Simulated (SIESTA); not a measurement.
**SIESTA run on Ti (P1, 3 atoms in the cell): self-consistent single point**

Method: GGA PBEsol, numerical atomic orbitals TZP, PseudoDojo PBEsol standard norm-conserving potentials (rewritten from UPF to PSML) run with SIESTA.

Input as run:

```
# files in the folder: Ti.psml (PseudoDojo PBEsol standard)
SystemName  Ti
SystemLabel ti

NumberOfAtoms                3
NumberOfSpecies              1
%block ChemicalSpeciesLabel
  1 22 Ti
%endblock ChemicalSpeciesLabel
LatticeConstant              1.0 Ang
%block LatticeVectors
     4.567370000    0.000000000    0.000000000
    -2.283685000    3.955458000    0.000000000
     0.000000000    0.000000000    2.826240000
%endblock LatticeVectors
AtomicCoordinatesFormat      ScaledCartesian
%block AtomicCoordinatesAndAtomicSpecies
    -0.011066738    0.033328689    0.075307991  1
    -0.027929468    2.577653315    1.397004780  1
     2.322681205    1.344475996    1.353927229  1
%endblock AtomicCoordinatesAndAtomicSpecies

XC.functional                GGA
XC.authors                   PBEsol
PAO.BasisSize                TZP
PAO.EnergyShift              0.005 Ry
MeshCutoff                   350 Ry
%block kgrid.MonkhorstPack
    5   0   0  0.0
    0   5   0  0.0
    0   0   7  0.0
%endblock kgrid.MonkhorstPack
OccupationFunction           FD
ElectronicTemperature        0.136 eV

MaxSCFIterations             150
SCF.Mixer.Method             Pulay
SCF.Mixer.Weight             0.1
SCF.Mixer.History            8
SCF.DM.Tolerance             1.0E-04
Diag.ParallelOverK           true
WriteForces                  true
Charge.Mulliken              end
```

Output (repeated stretches shortened):

```
reinit: Reading from file input.fdf

reinit: System Name: Ti
reinit: System Label: ti

coor:   Atomic-coordinates input format  =     Cartesian coordinates
coor:                                          (in units of alat)

siesta: Atomic coordinates (Bohr) and species
siesta:     -0.02091   0.06298   0.14231  1        1
siesta:     -0.05278   4.87106   2.63996  1        2
siesta:      4.38923   2.54069   2.55855  1        3

siesta: System type = bulk

initatomlists: Number of atoms, orbitals, and projectors:      3    75    54

siesta: ******************** Simulation parameters ****************************
redata: Spin configuration                          = none
redata: Time-Reversal Symmetry                      = T
redata: Number of Atomic Species                    =        1
redata: Mesh Cutoff                                 =   350.0000 Ry
redata: Net charge of the system                    =     0.0000 |e|
redata: Min. number of SCF Iter                     =        0
redata: Max. number of SCF Iter                     =      150
redata: SCF convergence failure will abort job
redata: SCF mix quantity                            = Hamiltonian
redata: Mix DM or H after convergence               =   F
redata: Recompute H after scf cycle                 =   F
redata: Mix DM in first SCF step                    =   T
redata: No kicks to SCF
redata: DM Mixing Weight for Kicks                  =     0.5000
redata: Require Harris convergence for SCF          =   F
redata: Harris energy tolerance for SCF             =     0.000100 eV
redata: Require DM convergence for SCF              =   T
redata: DM tolerance for SCF                        =     0.000100
redata: Require EDM convergence for SCF             =   F
redata: EDM tolerance for SCF                       =     0.001000 eV
redata: Require H convergence for SCF               =   T
redata: Hamiltonian tolerance for SCF               =     0.001000 eV
   [... lines left out ...]
diag: Parallel distribution                         =     1 x     1
diag: Used triangular part                          = Lower
diag: Absolute tolerance                            =  0.100E-15
diag: Orthogonalization factor                      =  0.100E-05
diag: Memory factor                                 =  1.0000

superc: Internal auxiliary supercell:     5 x     5 x     7  =     175
superc: Number of atoms, orbitals, and projectors:    525  13125   9450

                        Single-point calculation

superc: Internal auxiliary supercell:     5 x     5 x     7  =     175
superc: Number of atoms, orbitals, and projectors:    525  13125   9450

outcell: Unit cell vectors (Ang):
        4.567370    0.000000    0.000000
       -2.283685    3.955458    0.000000
        0.000000    0.000000    2.826240

outcell: Cell vector modules (Ang)   :    4.567370    4.567370    2.826240
outcell: Cell angles (23,13,12) (deg):     90.0000     90.0000    120.0000
outcell: Cell volume (Ang**3)        :     51.0590
new_DM -- step:     1
Initializing Density Matrix...

Attempting to read DM from file... Failed...
DM filled with atomic data:

InitMesh: MESH = 48 x 48 x 32 = 73728
InitMesh: Mesh cutoff (required, used) =   350.000   354.310 Ry

stepf: Fermi-Dirac step function
        iscf     Eharris(eV)        E_KS(eV)     FreeEng(eV)     dDmax    Ef(eV) dHmax(eV)
   scf:    1    -4806.653168    -4837.770537    -4837.918427  1.577746 -6.008002  6.556548
   scf:    2    -4839.314217    -4838.595708    -4838.758361  0.073719 -6.188451  4.256318
   scf:    3    -4840.477281    -4839.689929    -4839.887613  0.155611 -6.637497  1.393912
   scf:    4    -4839.882475    -4839.833341    -4840.049058  0.081774 -6.886077  0.076609
   scf:    5    -4839.834016    -4839.833743    -4840.049563  0.002035 -6.883252  0.045235
   scf:    6    -4839.834192    -4839.834195    -4840.050497  0.009504 -6.879983  0.045121
   [... 2 lines left out ...]
   scf:    9    -4839.832465    -4839.833465    -4840.050468  0.002252 -6.885663  0.049486
   scf:   10    -4839.834123    -4839.833938    -4840.050583  0.002018 -6.886528  0.031352
   scf:   11    -4839.833695    -4839.833827    -4840.050616  0.000549 -6.887384  0.005237
   scf:   12    -4839.833761    -4839.833794    -4840.050617  0.000106 -6.887745  0.000075
   scf:   13    -4839.833795    -4839.833795    -4840.050617  0.000007 -6.887751  0.000074
SCF Convergence by DM+H criterion
max |DM_out - DM_in|         :     0.0000065738
max |H_out - H_in|      (eV) :     0.0000737284
SCF cycle converged after 13 iterations

Using DM_out to compute the final energy and forces

siesta: E_KS(eV) =            -4839.8338

siesta: E_KS - E_eggbox =     -4839.8338

siesta: Atomic forces (eV/Ang):
     1    0.063210   -0.176978   -0.599446
     2    0.257487    0.349666    0.250194
     3   -0.320491   -0.171137    0.347743
   Tot    0.000206    0.001551   -0.001509
   Max    0.599446
   Res    0.316007    sqrt( Sum f_i^2 / 3N )
   Max    0.599446    constrained

Stress tensor Voigt[x,y,z,yz,xz,xy] (kbar):       42.36       43.69       43.30       -2.71        1.27       -2.09
(Free)E + p*V (eV/cell)    -4841.4246
Target enthalpy (eV/cell)    -4840.0506

siesta: Program's energy decomposition (eV):
siesta: Ebs     =     -1193.455898
siesta: Eions   =      7200.878192
siesta: Ena     =      1063.351402
siesta: Ekin    =      1921.517518
siesta: Enl     =        32.594658
siesta: Eso     =         0.000000
siesta: Edftu   =         0.000000
siesta: DEna    =        48.145578
siesta: DUscf   =         1.033565
siesta: DUext   =         0.000000
siesta: Ex      =      -651.933577
siesta: Ec      =       -53.664748
siesta: Exc     =      -705.598325
siesta: Eharris =     -4839.833795
siesta: Etot    =     -4839.833795
siesta: FreeEng =     -4840.050617

siesta: Atomic forces (eV/Ang):
siesta:      1    0.063210   -0.176978   -0.599446
siesta:      2    0.257487    0.349666    0.250194
siesta:      3   -0.320491   -0.171137    0.347743
siesta: ----------------------------------------
siesta:    Tot    0.000206    0.001551   -0.001509

siesta: Stress tensor (static) (eV/Ang**3):
siesta:     0.026436   -0.001307    0.000792
siesta:    -0.001307    0.027267   -0.001692
siesta:     0.000792   -0.001692    0.027026

siesta: Cell volume =         51.058965 Ang**3

siesta: Pressure (static):
siesta:                Solid            Molecule  Units
siesta:          -0.00029308         -0.00034196  Ry/Bohr**3
siesta:          -0.02690971         -0.03139771  eV/Ang**3
siesta:         -43.11410968        -50.30467589  kBar

mulliken: Atomic and Orbital Populations:

Species: Ti
Atom  Qatom  Qorb
               3s      4s      4s      4s      3py     3pz     3px     4py
               4pz     4px     3dxy    3dyz    3dz2    3dxz    3dx2-y2 3dxy
               3dyz    3dz2    3dxz    3dx2-y2 3dxy    3dyz    3dz2    3dxz
               3dx2-y2
   1 11.862   1.870  -0.034  -0.153   0.654   1.973   1.969   1.974   0.324
              0.359   0.336   0.505   0.725   0.562   0.702   0.473  -0.038

             -0.056  -0.069  -0.057  -0.047  -0.005  -0.068   0.009  -0.057

              0.013
   2 12.067   1.883   0.089  -0.209   0.645   1.969   1.971   1.970   0.320
              0.368   0.296   0.672   0.555   0.590   0.567   0.687  -0.112

             -0.098  -0.113  -0.102  -0.123   0.038   0.035   0.091   0.033

              0.045
   3 12.071   1.882   0.092  -0.209   0.642   1.970   1.971   1.969   0.320
              0.368   0.298   0.661   0.548   0.591   0.572   0.700  -0.117

             -0.098  -0.114  -0.102  -0.119   0.046   0.034   0.093   0.035

              0.035

mulliken: Qtot =       36.000

Mulliken Atomic Populations:
Atom #   charge [q] valence [e]  Species
     1     0.137805   11.862195  Ti
     2    -0.067125   12.067125  Ti
     3    -0.070680   12.070680  Ti
 Total    -0.000000
```

The run converged in 13 iterations.

The starting cell comes from a database of computed structures (which also holds hypothetical and non-ambient phases and stackings), without a prior relaxation at this level. Its atoms were displaced at random from the sites of space group no. 191. Spin polarisation is off. Values carry the incompleteness of an atom-centred basis. With a pressure of about -4 GPa the cell is away from its equilibrium volume at this level.

Cost on one core of a shared machine: roughly 50 s.
